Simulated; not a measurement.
The parent structure is CuCl in the zinc blende structure (space group F-43m, No. 216).

Levels (PAW): PBEsol (420 eV, no spin-orbit coupling); r2SCAN (500 eV, no spin-orbit coupling); HSE06 (420 eV, no SOC).

Levels that relaxed their own cell: PBEsol.

Measured: band gap 3.39 eV (0 K or low temperature; as listed in arXiv:1206.3780); lattice parameter a 5.4093 Å (0 K or low temperature; as listed in arXiv:1206.3780).

Problem. What do the calculations give for these quantities, and how do they miss?

Solution. 
```json
[
 {"level": "PBEsol", "band gap": "0.55 eV", "lattice parameter a": "5.290 Å"},
 {"level": "r2SCAN", "band gap": "1.06 eV", "lattice parameter a": "–"},
 {"level": "HSE06", "band gap": "2.46 eV", "lattice parameter a": "–"}
]
```

Computed minus measured — band gap: PBEsol -2.84 eV, r2SCAN -2.33 eV, HSE06 -0.93 eV (closest: HSE06); lattice parameter a: PBEsol -2.2 %. Measured values not marked as corrected hold thermal and zero-point effects that the static-lattice runs lack. A measured gap can be an optical one, lowered by exciton binding.

Single points use the geometry relaxed with PBEsol. Stability against distortions was not tested. No Hubbard U is applied. The final runs are not spin-polarised.
